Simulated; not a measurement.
# Lattice constant a of insulating or semiconducting compounds of the antifluorite structure type: LDA against PBE

unnamed code (plane waves, PAW); cells keep the symmetry of their structure type. The program is a plane-wave DFT code; potentials: the later of its two PAW sets. Static lattice, each level relaxed to under 0.1 GPa.

Here x stands for PBE a and y for LDA less PBE.

```
solid  PBE a (Å)  LDA less PBE (Å)
-----  ---------  ----------------
Be2C       4.328            -0.060
Li2O       4.626            -0.132
Li2S       5.706            -0.139
Li2Se      6.006            -0.157
Mg2Ge      6.421                 ?
Na2S       6.568            -0.184
K2S        7.462            -0.272
```

### Question
Fit y against x with a straight line, and predict the withheld value at x = 6.421.

### Answer
With u = x - 5.8, the rows have u = -1.4720, -1.1740, -0.0940, 0.2060, 0.7680, 1.6620. Means: u -0.017333, y -0.1573. About the means, the sum of products is -0.38573 and the sum of squares of u is 6.9466; the slope is their ratio. Least squares gives y = -0.1583 - 0.05553·u. Residuals (row less fit): 0.0166, -0.0389, 0.0141, 0.0127, 0.0169, -0.0214; standard error 0.0269 (degrees of freedom: 4). The slope is -0.0555 with a standard error of 0.010. At the withheld row, u = 0.6210, so y = -0.1583 - 0.05553 × 0.6210 = -0.1928 Å. The calculation gives -0.135 Å, 0.0578 Å above the prediction (27.3 % of the range of y in the table). The row lies between fitted rows. From the scatter of the fitted rows alone, a prediction at this place has a standard error of 0.0298 Å, so the miss is 1.9 times that.

The rows are a random draw from the solids of this series computed here; series whose standard error about the line passes 12 to 30 % of the range of y, or with no trend, aren't shown in this form.
